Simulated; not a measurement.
Consider YAs in the rock salt structure (space group Fm-3m, No. 225; a = 5.748 Å; relaxed with 0.1 eV smearing). Axes: x, y, z lie along the cube axes.

Method: PBEsol, no spin-orbit coupling.

A first run, uniaxial strain ε_yy = +1.11 %, gives secant values C11 ≈ 190 GPa and C12 ≈ 24 GPa from its stress. A second run applies isotropic strain +1.61 %.

**Question.** What does linear elasticity predict for the bulk modulus −ΔP/(ΔV/V₀) in the second run, and what does the run give?

**Answer.** Linear elasticity: (C11 + 2 C12)/3 = 79 GPa. The run gives 73 GPa; any difference comes from nonlinear terms at these strains and numerical noise.

Whether these cells are dynamically stable was not tested. All final runs are without spin polarisation.
